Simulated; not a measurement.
K under a change: tensor shear ε_xy = +0.57 %

Take K in the bcc (W type) structure (space group Im-3m, No. 229; a = 5.2881 Å; relaxed with 0.1 eV smearing) as the base. Axes: x, y, z lie along the cube axes.

One thing is altered: a pure shear with ε_xy = ε_yx = 0.0057, atoms relaxed at fixed cell.

Method: PBE (PAW; 420 eV plane waves; spin-orbit coupling left out). Settings: 18×18×18 k-points, 0.1 eV Fermi–Dirac smearing.

The volume per atom is still 73.94 Å³ and the energy stays essentially unchanged. The pressure (mean of the normal stresses, compression positive) stays 0.0 GPa and the band gap remains zero. The stress (xx, yy, zz, yz, xz, xy; compression positive) is (0.0, 0.0, 0.0, 0.0, 0.0, 0.0) GPa.

Final structure:

```yaml
crystal:
  lattice:
    - [-2.62897, 2.62897, 2.64404]
    - [2.62897, -2.62897, 2.64404]
    - [2.65911, 2.65911, -2.64404]
  atoms:
    - { symbol: K, position: [0.00000, 0.00000, 0.00000] }
```

The cells carry an imposed strain or load. Stability against distortions was not tested.
